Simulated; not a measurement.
SrO: energy against volume

SrO (rock salt, Fm-3m, 16.801 Å³/atom at rest, cube axes along x, y and z) under an equal strain ε along all three axes. PBEsol in a plane-wave DFT program (PAW, default set), 420 eV, 11×11×11 Γ-centred mesh, Fermi-Dirac smearing 0.05 eV; ions are relaxed within the symmetry of each cell.

Here V stands for volume and E for E less E0.

```
volume (Å³/atom)  E less E0 (meV/atom)  pressure (GPa)
----------------  --------------------  --------------
15.334                               ?               ?
15.813                           19.02            6.52
16.056                           10.45            4.71
16.302                            4.58            3.02
16.550                            1.10            1.46
16.801                            0.00            0.00
17.054                            1.09           -1.36
17.310                            4.26           -2.62
17.569                            9.43           -3.79
17.829                           16.54           -4.87
```

Taking the third-order Birch-Murnaghan form, a cubic in V^(-2/3) for E over the 9 complete rows: With u = V^(-2/3) - 0.153, the rows have u = 0.005729, 0.004124, 0.002539, 0.000981, -0.000556, -0.002068, -0.003559, -0.005032, -0.006474. Least squares gives E = 0.128 + 527.8·u + 478027·u² + 842989·u³. Residuals (row less fit): 0.020, -0.044, 0.017, -0.007, 0.018, 0.017, -0.006, -0.039, 0.022; standard error 0.032 (degrees of freedom: 5). Its minimum lies at u = -0.000553, so V0 = (0.152447)^(-3/2) = 16.80. There d²E/du² = 953300 and d³E/du³ = 5058000, so B0 = (4/9) × 16.80^(-7/3) × 953300 × 0.160218 = 93.9 GPa (the last factor turns the table's units into GPa).

Q: Estimate the missing E (V = 15.334); what did the run itself give?

A: u = 0.009018, so E = 0.128 + 527.8 × 0.009018 + 478027 × 0.009018² + 842989 × 0.009018³ = 44.381 meV/atom. The calculation gives 44.31 meV/atom, 0.071 meV/atom below the prediction (0.2 % of the range of E in the table). The row lies outside the fitted rows, so this is an extrapolation. From the scatter of the fitted rows alone, a prediction at this place has a standard error of 0.156 meV/atom, so the miss is 0.5 times that.

Other structures, which can take over under pressure, weren't tried. Rows are the converged runs of the series near zero and its far end; series whose fitted rows scatter by over a few per cent of the range, as at a crossing or softening among them, aren't shown in this form.
